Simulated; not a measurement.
# SrTiO3: response to strain

Start from SrTiO$_{3}$ in the cubic perovskite structure (space group Pm-3m, No. 221).

```yaml
crystal:
  lattice:
    - [3.93647, 0.00000, 0.00000]
    - [0.00000, 3.93647, 0.00000]
    - [0.00000, 0.00000, 3.93647]
  atoms:
    - { symbol: Sr, position: [0.00000, 0.00000, 0.00000] }
    - { symbol: Ti, position: [0.50000, 0.50000, 0.50000] }
    - { symbol: O, position: [0.00000, 0.50000, 0.50000] }
    - { symbol: O, position: [0.50000, 0.50000, 0.00000] }
    - { symbol: O, position: [0.50000, 0.00000, 0.50000] }
```

Cartesian axes are those of the cell as printed.

Strains are applied to the cell and any free atomic positions relax; under biaxial strain the out-of-plane vector relaxes too; under stress the whole cell relaxes.

The values are results of plane-wave PAW DFT at the PBE level (unnamed code 420 eV), spin-orbit coupling left out, not measurements.

Candidates:
(a) uniaxial strain ε_zz = +1.08 %
(b) uniaxial stress, 8 GPa compression along x
(c) strain tensor (xx, yy, zz, yz, xz, xy) = (+1.34, −1.70, +0.83, +0.64, −0.08, −0.89) %
(d) strain tensor (xx, yy, zz, yz, xz, xy) = (+0.36, +0.71, +0.48, +0.11, −0.01, +1.24) %
(e) biaxial strain +2.56 %, plane normal [001], relaxed out of plane

Notes on the quantities. energy relative to the base: free energy F.

Task: Order them by energy relative to the base, highest first.

Result: (e) biaxial strain +2.56 %, plane normal [001], relaxed out of plane (+16 meV/atom), (b) uniaxial stress, 8 GPa compression along x (+7.7 meV/atom), (c) strain tensor (xx, yy, zz, yz, xz, xy) = (+1.34, −1.70, +0.83, +0.64, −0.08, −0.89) % (+6.5 meV/atom), (d) strain tensor (xx, yy, zz, yz, xz, xy) = (+0.36, +0.71, +0.48, +0.11, −0.01, +1.24) % (+4.1 meV/atom), (a) uniaxial strain ε_zz = +1.08 % (+1.3 meV/atom)

Stability under load was not tested beyond the relaxation. All final runs are without spin polarisation. Many cubic perovskites are stable only at high temperature; tilts and polar distortions were not tested.
